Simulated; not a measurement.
For cubic perovskite CsSnI₃ (cubic high-temperature phase), r²SCAN (plane waves, PAW) gives:

lattice parameter a: 6.224 Å
bulk modulus: 17.5 GPa
cohesive energy: 2.60 eV/atom
band gap at the measured cell: 0.45 eV

### Question
What does Hartree–Fock (PAW) give for the same quantities?

### Answer

- lattice constant a: 6.565 Å (increases by 5.5 %)
- bulk modulus: 12.9 GPa (decreases by 26 %)
- cohesive energy: 1.64 eV/atom (shrinks by 0.96 eV/atom)
- band gap at the measured cell: 4.79 eV (increases by 4.34 eV)

Changes are worked out from the printed values.

Unless a cell is named, each level is at its own relaxed cell (r²SCAN 48.23, Hartree–Fock 56.60 Å³/atom).

Levels without +SOC leave out spin–orbit coupling, which shifts energies and cells of such heavy elements.

Spin–orbit coupling is included only where a level's name says +SOC; with heavier elements it mostly lowers gaps and can invert bands. Density-functional gaps are differences of (generalised) Kohn–Sham levels.

Caveats: the Hartree–Fock cell is over a tenth larger in volume than the published one of the same cubic phase, since Hartree–Fock leaves out electron correlation and with it dispersion; the relaxation could not lower the start's symmetry, so the cell can be a saddle point above a distorted one (r²SCAN, Hartree–Fock). The program's density-functional and Hartree–Fock values are scalar-relativistic unless marked +SOC, with PAW data made under PBE.
